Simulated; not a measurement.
Tunnelling through a barrier is set by its complex band structure: the current falls as exp(−2κd) with the smallest κ.

Input:

```xyz
2
Lattice="3.7729 0.0000 0.0000 0.0000 3.7729 0.0000 1.8865 1.8865 2.6679" Properties=species:S:1:pos:R:3 pbc="T T T"
Cu     0.0000     0.0000     0.0000
Cl     3.7729     1.8865     1.3339
```

The cell was relaxed by PBE-D3(BJ); by r2SCAN it stands under a pressure of 0.7 GPa.

Transport runs along the normal of the first two printed cell vectors, the (001) plane of the conventional cell.

The gap is the functional's own. No spin-orbit coupling. Mid-gap values are those at the computed energy nearest the middle.

Task: Give the band gap and the smallest decay constant κ at mid-gap that r2SCAN yields.

Result: Gap 1.00 eV on a 12×12×12 mesh; κ = 0.153 1/Å, at the zone centre.
